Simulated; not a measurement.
Carrier doping in TiO2

The reference is TiO₂ in the rutile structure (space group P4_2/mnm, No. 136).

```
CELL_PARAMETERS angstrom
      4.59117     0.00000     0.00000
      0.00000     4.59117     0.00000
      0.00000     0.00000     2.93906
ATOMIC_POSITIONS crystal
  Ti 0.00000 0.00000 0.00000
  Ti 0.50000 0.50000 0.50000
  O  0.30444 0.30444 0.00000
  O  0.80444 0.19556 0.50000
  O  0.19556 0.80444 0.50000
  O  0.69556 0.69556 0.00000
```

Carriers are added at fixed cell with a uniform background; the Fermi–Dirac width is that of 300 K.

Computed with DFT with PBEsol, PAW potentials and a 420 eV plane-wave cutoff, no spin-orbit coupling.

Notes on the quantities. Fermi level from band edge: Fermi level relative to the doped band's edge (positive inside the band; to 0.05 eV).

```csv
electron density (10^21 cm⁻³),Fermi level from band edge (eV)
2,0.10
3,0.15
7,?
20,0.45
```

Q: Fit E_F = C n^s, fitted as a line in log–log form (a parabolic band gives s = 2/3) to the rows shown and predict the withheld row.

A: Least squares on the printed values gives C = 0.07 eV, s = 0.63 (largest residual 0.01 eV); this predicts 0.24 eV, and the run gives 0.20 eV, in agreement.

Charged cell with a jellium background: band edges are those of the host's band count, energies are not comparable with the neutral cell, and many-body gap narrowing is missing. Whether these cells are dynamically stable was not tested. The final runs are not spin-polarised.
